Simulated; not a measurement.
The parent structure is GaN in the wurtzite structure (space group P6_3mc, No. 186; a = 3.2184 Å, c = 5.2432 Å). Axes: x lies along a and z along c of the hexagonal cell.

Level of theory: PBE, no SOC.

Strains are applied to the cell and any free atomic positions relax; under biaxial strain the out-of-plane vector relaxes too.

One change was made to it. Results:

```tsv
quantity	base	after
electron mass	0.14 mₑ along c, 0.16 mₑ across (at Γ)	0.14 mₑ along z, 0.16 mₑ across (at Γ)
valence-band top at Γ (three highest levels, from the VBM)	0.00, 0.00, -0.04 eV	0.00, -0.01, -0.05 eV
shortest interatomic distance	1.967 Å	1.966 Å
band gap	1.71 eV	1.70 eV
```

Q: Which of these changes matches the shifts?
(A) biaxial strain +4.69 %, plane normal [001], relaxed out of plane
(B) isotropic strain +1.30 %
(C) tensor shear ε_xz = −0.31 %

A: C, tensor shear ε_xz = −0.31 %. For comparison, the band gap in the other runs: isotropic strain +1.30 % gives 1.45 eV; biaxial strain +4.69 %, plane normal [001], relaxed out of plane gives 1.11 eV.

Effective masses come from finite differences of ±0.01 Å⁻¹. No phonon test of stability was made.
